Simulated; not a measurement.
The starting structures come from a database of crystals and need not be the phases stable at ambient conditions.

## Evanescent states of BiRhS (P2_13, not sure to be the ambient phase, 12 atoms a cell, 20.1 Å³ an atom, -2 GPa at this level) along the normal of (001)

All values below come from r2SCAN (plane waves, PAW).

The gap is the functional's own, uncorrected, and κ follows it; spin-orbit coupling is left out.

Energies count from the valence-band top; κ is the least over a 6×6 mesh across the current.

| E (eV) | κ (1/Å) | where |
|---|---|---|
| 0.03 | 0.029 | off Γ |
| 0.07 | 0.068 | off Γ |
| 0.12 | (withheld) | off Γ |
| 0.17 | (withheld) | off Γ |
| 0.23 | (withheld) | off Γ |
| 0.28 | (withheld) | off Γ |
| 0.33 | (withheld) | off Γ |
| 0.38 | (withheld) | off Γ |
| 0.42 | (withheld) | off Γ |
| 0.47 | 0.066 | off Γ |
| 0.53 | 0.033 | off Γ |

Question: What belongs in the gaps?

Answer: 
- 0.12, κ (1/Å): 0.089
- 0.17, κ (1/Å): 0.104
- 0.23, κ (1/Å): 0.116
- 0.28, κ (1/Å): 0.123
- 0.33, κ (1/Å): 0.113
- 0.38, κ (1/Å): 0.101
- 0.42, κ (1/Å): 0.086
